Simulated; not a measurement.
HfO2(111)-slab (9 atoms), three O–Hf–O layers cut from the cubic fluorite phase (bulk HfO2 is monoclinic at room temperature) and relaxed in the 1×1 cell, on its own PBE lattice.

```
CELL_PARAMETERS angstrom
      3.44997     0.00000     0.00000
     -1.72499     2.98776     0.00000
      0.00000     0.00000    25.30300
ATOMIC_POSITIONS crystal
  O  0.00000 0.00000 0.34494
  Hf 0.33333 0.66667 0.37947
  O  0.66667 0.33333 0.41112
  O  0.33333 0.66667 0.46813
  Hf 0.66667 0.33333 0.50000
  O  0.00000 0.00000 0.53187
  O  0.66667 0.33333 0.58888
  Hf 0.00000 0.00000 0.62053
  O  0.33333 0.66667 0.65506
```

Levels used, each named beside its values: PBE+D3(BJ) (plane waves to 420 eV, PAW); r2SCAN (plane waves to 500 eV, PAW); PBE+D3(BJ) with spin-orbit coupling (plane waves to 420 eV, PAW); HSE06 (plane waves to 420 eV, PAW). Geometries and values that name no level are of the first. Values not marked SOC have no spin–orbit coupling; PBE gaps are too small against experiment. Its k-point mesh 12×12×1, Fermi–Dirac width 0.01 eV. HSE06 ran on meshes of its own (9×9×1); its edges and gaps are taken over the mesh and over extra points off it, mostly where PBE has its edges.

All levels ran on one geometry.

| level | mesh | gap (eV) |
|---|---|---|
| PBE | 12×12×1 | 4.28 |
| r2SCAN | 12×12×1 | 4.78 |
| HSE06 | 9×9×1 | ___ |
| PBE+SOC | 12×12×1 | 4.27 |

Task: Complete the blanks.

Result: 
- HSE06, gap (eV): 5.92
